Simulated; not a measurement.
## Si on the N site (Si_N) (beta Si3N4 host)

These are PBE, PAW (plane waves to 420 eV) values and carry that method's errors. Cell: 84 sites, 1×1×3 repeats of a cell of 28 atoms; final energies on a 2×2×2 shifted mesh. Site at the start: the N(1) site. Finite-size correction: monopole term and site-potential alignment. Dielectric constants: PBE linear response of the host. Host gap at this level: 4.25 eV. These values are not converged in cell size to better than tenths of an eV. Levels are measured in PBE's own, too narrow, gap. Spin–orbit coupling is left out. Each state is the lowest found from its start.

Formation energies E_f are given with the Fermi level at the valence-band maximum. Chemical conditions: N-rich (Δμ(N) = 0.00 eV, Δμ(Si) = -2.47 eV; only phases computed here count, gases as isolated molecules at 0 K); Si-rich (Δμ(N) = -1.86 eV, Δμ(Si) = 0.00 eV; only phases computed here count, gases as isolated molecules at 0 K). Reference phases: N: N2 molecule in a box, Si: silicon.

Charges with a result: +4, +3, +2, +1, 0. Others weren't obtained, and one of them could lie lower, also by skipping a charge.

| charge | moment (μB) | largest move off a lattice site (Å) | image correction with alignment (eV) | E_f, N-rich (eV) | E_f, Si-rich (eV) | above the lowest spin state (eV) |
|---|---|---|---|---|---|---|
| +4† | 1.0 | 1.27 | 3.41 | – | – | 0.00 |
| +3† | not spin-polarised | 1.24 | 1.96 | – | – | 0.00 |
| +2* | 1.0 | 0.65 | – | – | – | 0.00 |
| +1 | not spin-polarised | 0.61 | 0.34 | 7.31 | 2.98 | 0.00 |
| +1 | 0.0 | 0.61 | 0.34 | 7.31 | 2.98 | 0.00 |
| 0 | 1.0 | 0.41 | 0.00 | 9.89 | 5.56 | 0.00 |

* At this level the carrier isn't localised at the defect: at charge +2 holes occupy the valence band. Such a state is shallow or no state of the defect, and this cell gives it no level.

† Not settled in this cell, so no level is given: charge +4: a large or scattered potential alignment, level within 0.1 eV of a band edge or past it, an image correction of 3.4 eV; charge +3: a large or scattered potential alignment, level within 0.1 eV of a band edge or past it.

Starting moments that weren't kept: charge +1 began with 2 μB and ended with 0.0.

Transition levels above the valence-band maximum: ε(+1/0) = 2.58 eV. With a charge missing or unsettled, these needn't be thermodynamic levels.

Flagged in the runs: a doubtful potential alignment, a host whose relaxation on this sampling wasn't shown to rest.

All states together cost about 3.0 core-hours (a rough figure).
